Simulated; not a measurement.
The reference is C in the diamond structure (space group Fd-3m, No. 227).

```xyz
2
Lattice="0.0000 1.7801 1.7801 1.7801 0.0000 1.7801 1.7801 1.7801 0.0000" Properties=species:S:1:pos:R:3 pbc="T T T"
C      0.0000     0.0000     0.0000
C      0.8901     0.8901     0.8901
```

Cartesian axes are those of the cell as printed.

Computed with an electronic-structure code, r2SCAN, PAW, cutoff 500 eV, spin-orbit coupling left out.

Free-standing slabs (2 atom(s) a layer) normal to [110] with 15 Å of vacuum; in-plane cell held at bulk.

One change was made to it. Results:

```csv
quantity,base,after
band gap,4.36 eV,zero
excess energy per area of both faces (slab less bulk energy over the cell's area: twice a surface energy in thick slabs) (uncertain by up to 0.07 J/m²),–,5.6 J/m²
shortest interatomic distance,2.913 bohr,2.466 bohr
```

Question: What was done to the base?
(A) 7 layers
(B) 3 layers
(C) 2 layers
(D) 4 layers
(E) 6 layers

Answer: C, 2 layers. For comparison, the excess energy per area of both faces in the other runs: 3 layers gives 11.1 J/m²; 6 layers gives 11.2 J/m²; 7 layers gives 11.3 J/m²; 4 layers gives 10.7 J/m². The two-layer slab no longer has the diamond structure: it relaxed into one buckled honeycomb sheet, like compressed graphene, with three neighbours for every atom. Its low excess energy is therefore not twice a surface energy of diamond.

Slab and bulk use different k-meshes, which limits the precision of the excess energy. No phonon test of stability was made.
